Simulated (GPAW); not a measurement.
Checking a run of GPAW on the (101) slab of Ca2Pb (cut from a parent of space group no. 225; 12 atoms in the cell). The aim is a self-consistent single point with DFT PBEsol, plane waves, GPAW PAW datasets PBEsol (made by gpaw-setup).

Cell that was meant: a = 7.6032 Å, b = 10.7525 Å, c = 12.6881 Å, α = 90.00°, β = 90.00°, γ = 90.00°.

Part of the input:

```python
                                [0.500000, 0.875000, 0.394070]],
              pbc=True)

calc = GPAW(mode=PW(20),
            xc='PBEsol',
            kpts={'size': (3, 2, 1), 'gamma': True},
            occupations=FermiDirac(0.05),
```

Output (repeated stretches shortened):

```
Input parameters:
  convergence: {density: 1e-05}
  kpts: {gamma: True,
         size: (3, 2, 1)}
  maxiter: 150
  mode: {ecut: 20.0,
   [... lines left out ...]
  11 Pb     3.801575    9.408418    5.000000    ( 0.0000,  0.0000,  0.0000)

Unit cell:
           periodic     x           y           z      points  spacing
  1. axis:    yes    7.603150    0.000000    0.000000     8     0.9504
  2. axis:    yes    0.000000   10.752478    0.000000    12     0.8960
  3. axis:    yes    0.000000    0.000000   12.688100    14     0.9063

  Lengths:   7.603150  10.752478  12.688100
  Angles:   90.000000  90.000000  90.000000

Effective grid spacing dv^(1/3) = 0.9173
     iter     time        total  log10-change:
                         energy   eigst   dens
iter:   1 --:--:--  2075.858824
iter:   2 --:--:--  2455.033823   -2.31  -0.06
iter:   3 --:--:--  2680.325395   -3.17  -0.09
iter:   4 --:--:--  4539.883230   -1.58  -0.11
iter:   5 --:--:--  5156.193492   -2.33  -0.39
   [... 7 lines left out ...]
iter:  13 --:--:--  5230.269198   -5.16  -1.75
iter:  14 --:--:--  5230.453312   -5.04  -2.13
iter:  15 --:--:--  5230.441611   -6.75  -2.29
iter:  16 --:--:--  5230.513429   -5.12  -2.30
iter:  17 --:--:--  5230.513522   -7.66c -2.79
iter:  18 --:--:--  5230.515013c  -6.55  -2.82
iter:  19 --:--:--  5230.514795c  -8.54c -3.47
iter:  20 --:--:--  5230.514745c  -9.67c -3.52
iter:  21 --:--:--  5230.514616c  -8.05c -3.54
iter:  22 --:--:--  5230.514626c -10.82c -3.64
iter:  23 --:--:--  5230.514893c  -8.16c -3.66
iter:  24 --:--:--  5230.514896c -10.62c -4.25
iter:  25 --:--:--  5230.514908c  -9.54c -4.30
iter:  26 --:--:--  5230.514906c -11.61c -4.81
iter:  27 --:--:--  5230.514894c -10.45c -4.88
iter:  28 --:--:--  5230.514893c -12.54c -5.22c
Converged after 28 iterations.

Dipole moment: (0.000000, -0.000033, -0.000015) |e|*Ang

Energy contributions relative to reference atoms: (reference = -2416392.397676)

Kinetic:       -20045.141654
Potential:     +23809.989460
External:        +0.000000
XC:            +1478.663071
Entropy (-ST):   -0.096929
Local:          -12.947521
SIC:             +0.000000
--------------------------
Free energy:   +5230.466428
Extrapolated:  +5230.514893

Showing only first 2 kpts
 Kpt  Band  Eigenvalues  Occupancy
  0    66      1.85885    2.00000
  0    67      4.06534    1.51700
  0    68      4.06534    1.51699
  0    69      4.07576    1.43655

  1    66      2.68336    2.00000
  1    67      2.68336    2.00000
  1    68      4.06725    1.50284
   [... lines left out ...]
Fermi level: 4.12256
No gap
   [... lines left out ...]
  7 Ca   -6.68859    0.00003  -16.99157
  8 Pb    0.00000    0.00009   21.63252
  9 Pb    0.00000    0.00006  -21.63248
 10 Pb    0.00000   -0.00009   21.63256
 11 Pb    0.00000   -0.00006  -21.63242

Stress tensor:
     1.306518     0.000000     0.000000
     0.000000     1.216998    -0.000000
     0.000000    -0.000000     1.478747
Stress (GPa, Voigt): [209.3272 194.9846 236.9214  -0.       0.       0.    ]
```

Question: Is this run sound? If not, what is wrong?

Answer: The run is not sound. The fault is an energy in the wrong unit. A bare number is read in the key's own unit, and eV, Ry (13.6 eV) and Ha (27.2 eV) lie far apart, so the setting ends up far from the one that was meant. To fix it, convert the value to the unit that the key expects. The run converged in 28 iterations without an error; against the sound input the free energy rises by 439 eV/atom and the largest force goes from 0.553 to 21.63 eV/Å.

An input that runs soundly differs in these lines (not the only fix; some lines may just follow from the change or write a value another way):
```diff
-calc = GPAW(mode=PW(20),
+calc = GPAW(mode=PW(600),
```

With that input, the run converged in 41 iterations: free energy E − TS (from the program's reference atoms) -35.0538 eV; Fermi level (on the code's own zero) 0.04 eV; pressure averaged over the cell with its vacuum -0.88 GPa; largest force (vector length) 0.553 eV/Å (DFT PBEsol, plane waves, GPAW PAW datasets PBEsol (made by gpaw-setup)).

On the sound input: the starting cell comes from a database of computed structures (which also holds hypothetical and non-ambient phases and stackings), without a prior relaxation at this level. The slab is cut from that crystal, and its faces are unrelaxed.
